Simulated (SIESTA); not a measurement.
## A short convergence ladder for WSe2 (P3m1, 6 atoms in the cell)

```yaml
crystal:
  lattice:
    - [1.64820, -2.85477, 0.00000]
    - [1.64820, 2.85477, 0.00000]
    - [0.00000, 0.00000, 13.02480]
  atoms:
    - { symbol: W, position: [0.33333, 0.66667, 0.25384] }
    - { symbol: W, position: [0.66667, 0.33333, 0.75000] }
    - { symbol: Se, position: [0.33333, 0.66667, 0.87900] }
    - { symbol: Se, position: [0.66667, 0.33333, 0.37900] }
    - { symbol: Se, position: [0.66667, 0.33333, 0.12100] }
    - { symbol: Se, position: [0.33333, 0.66667, 0.62100] }
```

Base method: SIESTA 5.4.2 with GGA PBEsol, numerical atomic orbitals DZP, PseudoDojo PBEsol standard norm-conserving potentials (rewritten from UPF to PSML).

Base settings: XC.functional = GGA; XC.authors = PBEsol; potentials = PseudoDojo PBEsol standard; PAO.BasisSize = DZP; PAO.EnergyShift = 0.01 Ry; MeshCutoff = 400 Ry; kgrid.MonkhorstPack = 4 4 1; OccupationFunction = FD; ElectronicTemperature = 0.05 eV; MaxSCFIterations = 150.

**The width of Fermi-Dirac smearing**

The mesh stays at the base's, so the ladder's end is converged at best in this setting alone.

WSe2 is a semiconductor: once the width is small against the gap, the occupations hardly change, and the free energy settles.

Only the free energy is tabulated.

| ElectronicTemperature | free energy less the last step's (meV/atom) |
|---|---|
| 1 eV | -595.52 |
| 0.5 eV | -62.15 |
| 0.2 eV | -1.05 |
| 0.1 eV | -0.01 |
| 0.02 eV | 0.00 |

Widest ElectronicTemperature that holds the free energy within 5 meV/atom of the last step, with all finer ones: 0.2 eV; the step before is off by 62 meV/atom.

On the base run: the starting cell has typed, rounded lattice constants, without a prior relaxation at this level. Its lattice was rescaled by up to half a per cent. One atom was moved a little off its site on purpose. Spin polarisation is off. Values carry the incompleteness of an atom-centred basis. In the base run, forces exceed 1 eV/Å.
